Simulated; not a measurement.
Response to strain in SiC

Base system: SiC in the wurtzite structure (space group P6_3mc, No. 186; a = 3.0759 Å, c = 5.0477 Å). Axes: x lies along a and z along c of the hexagonal cell.

Strains are applied to the cell and any free atomic positions relax; under stress the whole cell relaxes.

The values are results of Kohn–Sham DFT with the PBEsol functional, run with PAW and 420 eV plane waves, scalar-relativistic without spin-orbit coupling, not measurements.

Candidates:
(a) isotropic strain −0.79 %
(b) uniaxial stress, 2 GPa compression along x
(c) strain tensor (xx, yy, zz, yz, xz, xy) = (+0.26, −1.81, +0.34, +0.62, +0.29, −0.75) %

Notes on the quantities. energy relative to the base: free energy F.

Problem. Order them by energy relative to the base, highest first.

Solution. (c) strain tensor (xx, yy, zz, yz, xz, xy) = (+0.26, −1.81, +0.34, +0.62, +0.29, −0.75) % (+7.6 meV/atom), (a) isotropic strain −0.79 % (+4.1 meV/atom), (b) uniaxial stress, 2 GPa compression along x (+0.3 meV/atom)

Stability under load was not tested beyond the relaxation.
